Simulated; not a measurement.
Input for TiSe2 on PtS2 (PtS2 octahedral (1T); TiSe2 octahedral (1T); facing atoms over hollows or bridges; layers strained to one cell):

Input:
```yaml
crystal:
  lattice:
    - [3.541324123, 0.0, 0.0]
    - [-1.770662061, 3.066876653, 0.0]
    - [0.0, 0.0, 26.66]
  atoms:
    - { symbol: S, position: [0.666666667, 0.333333333, 0.342348036] }
    - { symbol: Pt, position: [0.0, 0.0, 0.388965995] }
    - { symbol: S, position: [0.333333333, 0.666666667, 0.435372998] }
    - { symbol: Se, position: [0.0, 0.0, 0.541538536] }
    - { symbol: Ti, position: [0.666666667, 0.333333333, 0.598908651] }
    - { symbol: Se, position: [0.333333333, 0.666666667, 0.656856783] }
  symmetry: { detect: true }
basis:
  ecutwfc: 500
  ecutrho_ratio: 4
  xc_grid: 4
kpoints:
  mp_grid: { grid: [15, 15, 1] }
hamiltonian:
  xc: r2scan
  dispersion: none
  pseudopotentials: { kind: paw }
scf:
  n_extra_bands: 18
  occupations: { method: fermi_dirac, width: 0.05 }
  convergence: { dr2_threshold: 0.000000001 }
output:
  eigenvalues: true
efield:
  axis: 3
  dipole_correction: true
```

All values below come from r2SCAN (plane waves to 500 eV, PAW). No spin–orbit coupling; the runs are not spin-polarised. Its k-point mesh 15×15×1, Fermi–Dirac width 0.05 eV. A dipole correction is on.

**Question.** What does the end of the output print (band table and long remarks left out, numbers rounded to eight decimals)?

**Answer.** 
```
SCF converged after 18 iterations
an eigenvalue changed by more than its tolerance at an iteration that met the thresholds in force, so the SCF went on 2 times, its first undamped step at …
Free energy (F): -27814.205858 eV
Harris-Foulkes:  -27814.205858 eV  (|F-HF|=9.82e-11)
Internal energy: -27814.201448 eV  (E = F + TS)
E sigma→0 (E₀):  -27814.203653 eV
Entropy (-TS):   -0.004409 eV (-0.735 meV/atom)
Fermi energy:    1.012378 eV
Dipole field:    D = -0.001958 V/Å  (p = -0.003132 e·Å, saw-weighted, corrected)
Work function:   Φ+ = 5.5198 eV   Φ− = 5.4676 eV
Levels:          The Fermi level and band energies are counted from a zero that moves with the ramp; work functions are not
--- Per-component energies (eV) ---
  E_band       = -1977.634766
  E_kinetic    = 1358.870802
  E_local      = -84351.826396  (includes V_loc(G=0)·N_el)
  E_nonlocal   = -928.760915
  E_hartree    = 41418.173542
  E_xc         = -723.949450
  E_vxc        = -872.146543  (∫ρ·V_xc dr)
  E_paw        = -15603.046542  (= ΣΔE_a)
  E_vpaw       = -70.343084  (= ΣTr[D̂ρ^β])
  E_aug_tail   = -0.000177  (compensation charges beyond the density's cutoff)
  E_vtau       = 50.169745  (kinetic-family band-sum trace: ∫τ·v_τ [+ j·A + Jᵃ·Aᵃ] dr)
  E_efield     = 0.000003  (sawtooth field / dipole correction)
  E_vefield    = 0.055239  (∫n·V_field dr)
  E_ewald      = 31020.571711
  E_core_change = -4.234026  (= ΣΔE_core)
  E_smearing   = -0.004409  (= −TS)
  E_closure    = 0.000000  (closes the sum)
  Σ components = -27814.205858   (vs F -27814.205858, Δ=0.00e0)
```

Cost: very roughly 100 core-seconds.
